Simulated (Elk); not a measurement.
Elk run on Nb (Im-3m, 1 atom in the cell): self-consistent single point.

Method of the run: PBE, all-electron FP-LAPW, Elk's shipped species files, APW+lo basis with extra local orbitals (Elk).

```yaml
crystal:
  lattice:
    - [-1.65825, 1.65825, 1.65825]
    - [1.65825, -1.65825, 1.65825]
    - [1.65825, 1.65825, -1.65825]
  atoms:
    - { symbol: Nb, position: [0.00000, 0.00000, 0.00000] }
```

Reference input (self-consistent single point, DFT, PBE, all-electron FP-LAPW, Elk's shipped species files, APW+lo basis with extra local orbitals): xctype = 20; rgkmax = 7.5; swidth = 0.00367493 Ha; ngridk = 5 5 5; gmaxvr = 14 1/bohr; nxlo = 2; lorbcnd = true; lmaxi = 3; maxscl = 100. This run's input differs from it in these lines:

```diff
@@ -10,3 +10,3 @@
 gmaxvr
-  14.0
+  4.1
```

Output, abridged:

```
│ Self-consistent loop started │
│ Loop number : 1 │
 total energy                :     -3818.47972697
│ Loop number : 2 │
 total energy                :     -3818.59606468
RMS change in Kohn-Sham potential (target) :   0.1267362412     (  0.1000000000E-05)
Absolute change in total energy (target)   :   0.1163377043     (  0.1000000000E-03)
│ Loop number : 3 │
 total energy                :     -3842.98884546
RMS change in Kohn-Sham potential (target) :   0.3954657867     (  0.1000000000E-05)
Absolute change in total energy (target)   :    24.42186521     (  0.1000000000E-03)
│ Loop number : 4 │
   [... lines left out ...]
Absolute change in total energy (target)   :    538.0516955     (  0.1000000000E-03)
│ Loop number : 98 │
 total energy                :     -3666.41450131
RMS change in Kohn-Sham potential (target) :    4.543424164     (  0.1000000000E-05)
Absolute change in total energy (target)   :    145.5353401     (  0.1000000000E-03)
│ Loop number : 99 │
 total energy                :     -3866.02749690
RMS change in Kohn-Sham potential (target) :   0.8928744894     (  0.1000000000E-05)
Absolute change in total energy (target)   :    163.2291606     (  0.1000000000E-03)
│ Loop number : 100 │
Reached self-consistent loops maximum

Energies :
 Fermi                       :      2.72650659720
 total energy                :     -3705.32977324

Density of states at Fermi energy :    333.4605502
 (states/Hartree/unit cell)

Estimated indirect band gap :   0.2475540201E-02
 from k-point      2 to k-point      5
Estimated direct band gap   :   0.3406827144E-02
 at k-point      2

Charges :
 core                        :    28.00000000
 valence                     :    13.00000000
 interstitial                :   0.5721329281
 muffin-tins (core leakage)
  species :    1 (Nb)
   atom    1                 :    40.42786707     (  0.1415409574    )
 total in muffin-tins        :    40.42786707
 total calculated charge     :    40.85287540
 total charge                :    41.00000000
 error                       :   0.1471245956

│ Self-consistent loop stopped │
```

The run ended unconverged after 100 iterations. Elk raised the requested gmaxvr of 4.1 to 5.77 1/bohr, twice the plane-wave cutoff of the orbitals, and the loop failed at that value.

The starting cell has typed, rounded lattice constants, without a prior relaxation at this level. Its lattice was rescaled by up to half a per cent. Values depend on the basis (sphere radii, cutoffs, local orbitals), which need not be converged. The integrated charge misses the electron count by 0.15 in the last, unconverged iteration, where 0.14 core electrons leak out of the sphere.

These are the values that this program gave, and no reference: the self-consistent loop never converged, so the energies, the Fermi level, the density of states and the gaps printed above have no physical meaning.
